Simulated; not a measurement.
Consider the energy of the reaction as written. Reaction: 1/8 cell B + 7/8 cell C → cell A. The sign is products less reactants.

Cell A: a layer of C (graphite, P6₃/mmc), 9 atoms, hexagonal cell of 4.93 Å (21.0 Å²), symmetry Cmm2, 1.5 Å thick under 16 Å of vacuum, in-plane vectors held at the crystal's; planes from bottom to top: C8 | N, its two faces unlike (dipole correction applied); added, foreign or displaced atoms, above the top plane: N bound to 2 C at 1.47 Å; spin state with PBE: net moment 0.8 μB a cell, k-point mesh 7×7×1.
```xyz
9
Lattice="4.9299 0.0000 0.0000 -2.4650 4.2694 0.0000 0.0000 0.0000 17.0927" Properties=species:S:1:pos:R:3 pbc="T T T"
C     -0.0319    -0.0184     8.1281
C      1.2644     0.7300     8.1281
C     -1.2363     2.1325     7.9300
C      0.0039     2.8485     7.9300
C      2.4920    -0.0066     7.8955
C      3.6704     0.7182     7.8955
C      1.2403     2.1615     7.8955
C      2.4572     2.8196     7.8955
N      0.6162     0.3558     9.3947
```

Cell B: a layer of C (graphite, P6₃/mmc), 51 atoms, hexagonal cell of 12.32 Å (131.6 Å²), symmetry Cmm2, 1.8 Å thick under 15 Å of vacuum, in-plane vectors held at the crystal's; planes from bottom to top: C50 | N, its two faces unlike (dipole correction applied); added, foreign or displaced atoms, above the top plane: N bound to 2 C at 1.46 Å; spin state with PBE: net moment 0.9 μB a cell, k-point mesh 2×2×1.
```
C50N
1.0
   12.32481     0.00000     0.00000
   -6.16240    10.67360     0.00000
    0.00000     0.00000    17.09268
C N
50 1
Direct
  0.99936   0.99969   0.46345
  0.13246   0.06617   0.46798
  0.99974   0.19979   0.46766
  0.13284   0.26568   0.47449
  0.00001   0.40008   0.46589
  0.13328   0.46688   0.46766
  0.00008   0.60016   0.46306
  0.13329   0.66690   0.46239
  0.99994   0.80002   0.46172
  0.13353   0.86707   0.46277
  0.19976   0.99952   0.46671
  0.33372   0.06617   0.46798
  0.19616   0.19741   0.47677
  0.33032   0.26064   0.49442
  0.20049   0.40098   0.47449
  0.33209   0.46926   0.47677
  0.19991   0.60011   0.46427
  0.33300   0.66697   0.46346
  0.20007   0.80002   0.46172
  0.33335   0.86656   0.46142
  0.40033   0.99969   0.46346
  0.53342   0.06656   0.46427
  0.40125   0.19741   0.47677
  0.53284   0.26568   0.47449
  0.40301   0.40603   0.49442
  0.53717   0.46926   0.47677
  0.39962   0.60050   0.46798
  0.53357   0.66714   0.46671
  0.39999   0.80011   0.46142
  0.53326   0.86665   0.46172
  0.60004   0.99976   0.46239
  0.73326   0.06651   0.46306
  0.60005   0.19979   0.46766
  0.73332   0.26659   0.46589
  0.60049   0.40098   0.47449
  0.73359   0.46688   0.46766
  0.60088   0.60050   0.46798
  0.73397   0.66697   0.46345
  0.59980   0.79960   0.46277
  0.73339   0.86665   0.46172
  0.79972   0.99976   0.46239
  0.93313   0.06656   0.46427
  0.79997   0.19994   0.46440
  0.93326   0.26659   0.46589
  0.80007   0.40008   0.46589
  0.93336   0.46673   0.46440
  0.80020   0.60011   0.46427
  0.93361   0.66690   0.46239
  0.80012   0.80011   0.46142
  0.93321   0.86656   0.46142
  0.36667   0.33333   0.56685
```

Cell C: a layer of C (graphite, P6₃/mmc), 3 atoms, hexagonal cell of 2.46 Å (5.3 Å²), symmetry Cmm2, 1.3 Å thick under 16 Å of vacuum, in-plane vectors held at the crystal's; planes from bottom to top: C2 | N, its two faces unlike (dipole correction applied); added, foreign or displaced atoms, above the top plane: N bound to 2 C at 1.47 Å; spin state with PBE: no moments, k-point mesh 14×14×1.
```
CELL_PARAMETERS angstrom
      2.46496     0.00000     0.00000
     -1.23248     2.13472     0.00000
      0.00000     0.00000    17.09268
ATOMIC_POSITIONS crystal
  C  0.00529 0.00265 0.46416
  C  0.66137 0.33069 0.46416
  N  0.33333 0.16667 0.53971
```

Computed with an electronic-structure code (plane waves, PAW), its PAW set soft_1, cutoff 420 eV, 500 eV for r2SCAN. The structures are at rest with PBE+D3(BJ), within the held lattices; other levels are single points on them. Neutral cells; Fermi-Dirac smearing of at most 0.05 eV in the solids, energies taken to zero width. The lattices are those relaxed with PBE+D3(BJ), so at other levels the solids can be strained, which adds to the spread. Larger cells are relaxed from a start prepared with the learned potential CHGNet till forces fall under 0.03 eV/Å, which some starts already meet. A dispersion term (D3(BJ), or D4 for r2SCAN) was computed beside these levels and is taken off wherever the name lacks it. Nuclei at rest; no vibrational terms. Cells are local rest points, mostly with their start's symmetry. No search over spin orders was made beyond those shown. No correction for cell size. The cells' k-point meshes differ in density, so the last digit is unsettled. Cell A has symmetry Cmm2 and got no random move, so less symmetric positions, which may lie lower, weren't tried. Cell B has symmetry Cmm2 and got no random move, so less symmetric positions, which may lie lower, weren't tried. Cell C has symmetry Cmm2 and got no random move, so less symmetric positions, which may lie lower, weren't tried.

Problem. Estimate the value that r2SCAN returns for this input.

Solution. -0.07 eV, for 1/8 cell B + 7/8 cell C → cell A.

Problem. List the value at the remaining levels and say how far they part.

Solution. 
```
Method      value (eV)  less r2SCAN
----------  ----------  -----------
PBE              -0.02         0.05
PBE+D3(BJ)        0.00         0.07
r2SCAN+D4        -0.07         0.00
```

The levels span 0.07 eV, which is small but as large as the r2SCAN value itself.

The program is a first-principles code.
